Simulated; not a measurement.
TeO₂ (P2₁2₁2₁, No. 19) was calculated with G0W0@PBEsol (hard PAW, contour deformation, complete-basis limit).

Numerical settings: largest k mesh 6×6×2 (not extrapolated in the mesh).

Cell (measured lattice):

```
O2Te
1.0
    4.34330     0.00000     0.00000
    0.00000     4.88090     0.00000
    0.00000     0.00000     8.56680
Te O
4 8
Cartesian
  0.59495   4.73330   0.86713
  2.76660   2.58805   7.69967
  3.74835   2.29285   3.41627
  1.57670   0.14760   5.15053
  0.77224   3.76025   2.41755
  2.94389   3.56110   6.14925
  3.57106   1.31980   1.86585
  1.39941   1.12065   6.70095
  3.19102   4.19855   0.32468
  1.01937   3.12280   8.24212
  1.15228   1.75810   3.95872
  3.32393   0.68235   4.60808
```

Task: What does this level give for the band gap?

Result: 
- band gap: 4.49 eV

Note: the correction to the complete basis was taken at k points off the band edges; cell and atoms aren't relaxed at this level; the gap holds a correction of +0.23 eV to the complete basis, taken at k points off the band edges.

Spin–orbit coupling is not included.
